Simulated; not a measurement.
A periodic cell of ZnO (wurtzite) whose third vector is tilted, so that it holds one planar fault; atoms relaxed along the normal.

```xyz
24
Lattice="3.2795 0.0000 0.0000 0.0000 5.2938 0.0000 2.1863 0.0000 17.0408" Properties=species:S:1:pos:R:3 pbc="T T T"
Zn     1.6397     0.0029     0.9226
O      1.6397     0.6431    16.1600
Zn     1.6397     2.6498    16.1182
O      1.6397     3.2900     0.8808
Zn     0.0000     0.0029    15.1512
O      0.0000     0.6431     1.9097
Zn     0.0000     2.6498     1.8896
O      0.0000     3.2900    15.1311
Zn     1.6397     0.0029     6.6320
O      1.6397     0.6431     4.7415
Zn     1.6397     2.6498     4.7295
O      1.6397     3.2900     6.6224
Zn     0.0000     0.0029     3.7938
O      0.0000     0.6431     7.5783
Zn     0.0000     2.6498     7.5701
O      0.0000     3.2900     3.7787
Zn     1.6397     0.0029    12.3113
O      1.6397     0.6431    10.4183
Zn     1.6397     2.6498    10.4087
O      1.6397     3.2900    12.2993
Zn     0.0000     0.0029     9.4707
O      0.0000     0.6431    13.2621
Zn     0.0000     2.6498    13.2469
O      0.0000     3.2900     9.4625
```

k-points: Γ-centred 8×5×2 mesh; occupations: Fermi-Dirac, 0.050 eV; spin polarisation not allowed. Scalar-relativistic, no spin-orbit coupling.

**Question.** By how much is the crystal slipped, and what fault energy does PBE give against the unslipped cell?

**Answer.** On the prismatic {10-10} plane the upper crystal moved by 8/12 of 1/3<11-20>, a shift of (2.19, 0.00) Å; the fault energy is 736 mJ/m² at the held height of the stack.
